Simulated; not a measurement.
**epsilon TaN: the defect Ti on the Ta(1) site**

Calculation: PBE, PAW (plane waves to 420 eV). Set-up: 72-site cell; 4×4×4 Γ-centred k-points; start: the Ta(1) site, which has three N neighbours (the other, inequivalent Ta site isn't covered here, and Ti may have a different energy there); no spin–orbit coupling; no Hubbard U; not converged in cell size; the relaxation kept the symmetry of the starting site; flagged in the runs: a host that isn't quite at rest in this cell.

Neighbours after relaxation, in Å: of the Ti atom: N 2.02, N 2.02, N 2.02, Ta 2.93, Ta 2.93.

Formation energies E_f are those of the neutral cell. Chemical conditions: N-richest allowed (Δμ(Ta) = -1.66 eV, Δμ(Ti) = -2.76 eV, bounded by Ta3N5 (Cmcm), rock-salt TiN; only phases computed here count, gases as isolated molecules at 0 K); Ta-richest allowed (Δμ(Ta) = -0.41 eV, Δμ(Ti) = -1.51 eV, bounded by Ta2N (P-31m), rock-salt TiN; only phases computed here count, gases as isolated molecules at 0 K). Reference phases: Ta: bcc Ta, Ti: hcp Ti.

```tsv
charge	moment (μB)	point group	largest move off a lattice site (Å)	E_f, N-richest allowed (eV)	E_f, Ta-richest allowed (eV)
0	quenched	D3h	0.03	0.05	0.05
```

Point groups are those of the whole cell at tolerances of 0.03 and 0.1 Å ("near" where only the looser one holds); none is given for unsettled states.

Starting moments that weren't kept: charge 0 began with 1 μB and ended with 0.0.

Flagged in the runs: a host that isn't quite at rest in this cell.

All states together cost very roughly 40 core-minutes.
